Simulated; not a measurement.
**Several settings converged on a (110) slab of NbH (cut from a parent of space group no. 139; 10 atoms in the cell)**

```xyz
10
Lattice="3.0019 0.0000 0.0000 -3.4066 2.9745 0.0000 0.0000 0.0000 23.0449" Properties=species:S:1:pos:R:3 pbc="T T T"
H     -1.7033     1.4872     7.0000
H      0.0000     0.0000     9.2612
H      1.2986     1.4872    11.5225
H      0.0000     0.0000    13.7837
H      1.2986     1.4872    16.0449
Nb     0.0000     0.0000     7.0000
Nb     1.2986     1.4872     9.2612
Nb     0.0000     0.0000    11.5225
Nb     1.2986     1.4872    13.7837
Nb     0.0000     0.0000    16.0449
```

Base method: PBEsol, default PAW files made with PBE (plane waves).

Base settings: basis.ecutwfc = 30.9 Ry; kpoints.mp_grid.grid = 9 9 1; hamiltonian.xc = pbesol; hamiltonian.pseudopotentials = {kind: paw} (the program's default PAW files); scf.occupations.method = fermi_dirac; scf.occupations.width = 0.0073 Ry.

The count of work is k-points × plane waves × bands × iterations; it is no time. Core times come from one kind of shared machine, to one figure; runs under 30 s give none.

**The vacuum**

The mesh stays at the base's, so the ladder's end is converged at best in this setting alone.

Only quantities that move along the ladder and can be compared are tabulated.

| vacuum between outermost atoms (Å) | free energy less the last step's (meV/atom) | largest difference of a force vector from the last step's (eV/Å) | count of work / last |
|---|---|---|---|
| 3.0 | -119.14 | 0.703 | 0.27 |
| 4.0 | -58.07 | 0.604 | 0.34 |
| 5.0 | -19.51 | 0.240 | 0.36 |
| 6.0 | -4.90 | 0.066 | 0.39 |
| 7.0 | -1.02 | 0.014 | 0.41 |
| 8.0 | -0.23 | 0.003 | 0.44 |
| 10.0 | -0.02 | 0.001 | 0.49 |
| 12.0 | 0.00 | 0.000 | 0.54 |
| 14.0 | 0.00 | 0.000 | 0.59 |
| 17.0 | 0.00 | 0.000 | 0.67 |
| 20.0 | 0.00 | 0.000 | 0.74 |
| 25.0 | 0.00 | 0.000 | 0.87 |
| 30.0 | 0.00 | 0.000 | 1.0 |

Smallest vacuum between outermost atoms (Å) that holds the forces within 0.01 eV/Å of the last step, with all finer ones: 8.0, at 0.44 of the last step's count of work; the step before is off by 0.014 eV/Å.

Smallest vacuum between outermost atoms (Å) that holds the free energy within 0.5 meV/atom of the last step, with all finer ones: 8.0, at 0.44 of the last step's count of work; the step before is off by 1.0 meV/atom.

**The plane-wave cutoff**

The mesh stays at the base's, so the ladder's end is converged at best in this setting alone.

Only quantities that move along the ladder and can be compared are tabulated.

| basis.ecutwfc | free energy less the last step's (meV/atom) | largest difference of a force vector from the last step's (eV/Å) | count of work / last |
|---|---|---|---|
| 15.4 Ry | 863.87 | 0.032 | 0.13 |
| 18.4 Ry | 203.44 | 0.046 | 0.16 |
| 21.7 Ry | 36.89 | 0.014 | 0.21 |
| 26.1 Ry | 4.52 | 0.002 | 0.28 |
| 30.9 Ry | 1.19 | 0.001 | 0.35 |
| 37.1 Ry | 0.27 | 0.000 | 0.47 |
| 46.3 Ry | 0.09 | 0.000 | 0.65 |
| 61.7 Ry | 0.00 | 0.000 | 1.0 |

Coarsest basis.ecutwfc that holds the free energy within 1 meV/atom of the last step, with all finer ones: 37.1 Ry; the step before is off by 1.2 meV/atom.

Coarsest basis.ecutwfc that holds the forces within 0.005 eV/Å of the last step, with all finer ones: 26.1 Ry, at 0.28 of the last step's count of work; the step before is off by 0.014 eV/Å.

**The depth of the slab**

On a (110) slab of NbH (cut from a parent of space group no. 139; 2 atoms in the cell), and deeper slabs.

Surface energy = (E_slab − N e_bulk)/2A, with e_bulk from the bulk crystal on its finest mesh (1639 k-points); errors per atom of slab and bulk, whose meshes differ, grow with N. The bulk cell stands at -4.8 GPa at this level, so the slab is strained in the plane.

The mesh stays at the base's, so the ladder's end is converged at best in this setting alone.

Only quantities that move along the ladder and can be compared are tabulated.

| atoms | unrelaxed surface energy (J/m²) | count of work / last | core time / last (rough) |
|---|---|---|---|
| 2 | 2.675 | 0.028 | – |
| 4 | 2.526 | 0.061 | – |
| 6 | 2.488 | 0.10 | – |
| 8 | 2.496 | 0.18 | – |
| 10 | 2.493 | 0.25 | – |
| 12 | 2.505 | 0.37 | – |
| 14 | 2.504 | 0.41 | – |
| 16 | 2.494 | 0.51 | 0.5 |
| 20 | 2.497 | 0.74 | 0.6 |
| 24 | 2.492 | 1.0 | 1 |

Smallest size that holds the unrelaxed surface energy within 0.01 J/m² of the last step, with all finer ones: 16; the step before is off by 0.012 J/m².

On the base run: the starting cell comes from a database of computed structures (which also holds hypothetical and non-ambient phases and stackings), without a prior relaxation at this level. This tetragonal NbH has its hydrogen in octahedral sites, unlike the known niobium hydride, where hydrogen sits in tetrahedral ones, so the surface energies are those of a hypothetical phase. The slab is cut from that crystal, and its faces are unrelaxed. Its lattice was rescaled by up to half a per cent. Spin polarisation is off.

Left out of this page: 1 run of the series outside the window shown, repeating another row's setting, or not comparable.

Keys are those of the program.
